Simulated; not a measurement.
The parent structure is Hf in the hcp (Mg type) structure (space group P6_3/mmc, No. 194; relaxed with 0.1 eV smearing).

```xyz
2
Lattice="3.2040 0.0000 0.0000 -1.6020 2.7747 0.0000 0.0000 0.0000 5.0726" Properties=species:S:1:pos:R:3 pbc="T T T"
Hf     0.0000     1.8498     3.8044
Hf     1.6020     0.9249     1.2681
```

Cartesian axes are those of the cell as printed.

The values are results of PBE, without spin-orbit coupling, not measurements.

Strains are applied to the cell and any free atomic positions relax; under biaxial strain the out-of-plane vector relaxes too.

One change was made to it. Results:

| quantity | base | after |
|---|---|---|
| pressure (mean of the normal stresses, compression positive) | 0.0 GPa | -0.9 GPa |
| band gap | zero | zero |

Question: Which of these changes matches the shifts?
A. biaxial strain +0.64 %, plane normal [001], relaxed out of plane
B. biaxial strain −0.68 %, plane normal [001], relaxed out of plane
C. biaxial strain +3.35 %, plane normal [001], relaxed out of plane
D. uniaxial strain ε_yy = −2.44 %

Answer: A, biaxial strain +0.64 %, plane normal [001], relaxed out of plane. For comparison, the pressure in the other runs: uniaxial strain ε_yy = −2.44 % gives 2.7 GPa; biaxial strain −0.68 %, plane normal [001], relaxed out of plane gives 0.9 GPa; biaxial strain +3.35 %, plane normal [001], relaxed out of plane gives -4.0 GPa.

No phonon test of stability was made. The final runs are not spin-polarised.
